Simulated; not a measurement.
Data:

```xyz
6
Lattice="4.0725 0.0000 0.0000 -2.0362 3.5269 0.0000 0.0000 0.0000 13.4955" Properties=species:S:1:pos:R:3 pbc="T T T"
I      2.0362     1.1756     4.8653
Hg     0.0000     2.3513     6.7477
I      2.0362     1.1756     8.6302
I      0.0000     0.0000    11.6100
Hg     2.0362     1.1756     0.0000
I      0.0000     0.0000     1.8855
```

This is a hypothetical layered form of HgI2 with six-coordinate Hg in trigonal prisms of I, not the known red form, where Hg is tetrahedral. No spin polarisation.

Method: Kohn–Sham DFT with the PBEsol-D3(BJ) functional, run with PAW and 420 eV plane waves, no spin-orbit coupling. Γ-centred 13×13×4 mesh, Fermi–Dirac width 0.05 eV.

What band gap does the calculation give?

0.28 eV.

Estimate the gap character (in this cell's own zone, which can be folded).

Indirect, K–Γ (46 % along) → M.

With Hg and I present, leaving out spin-orbit coupling can shift gaps and masses markedly. Each relaxation kept the symmetry of its starting cell; stability was not tested. Gaps this small are within the error of the level of theory; whether a gap is open can change with it.
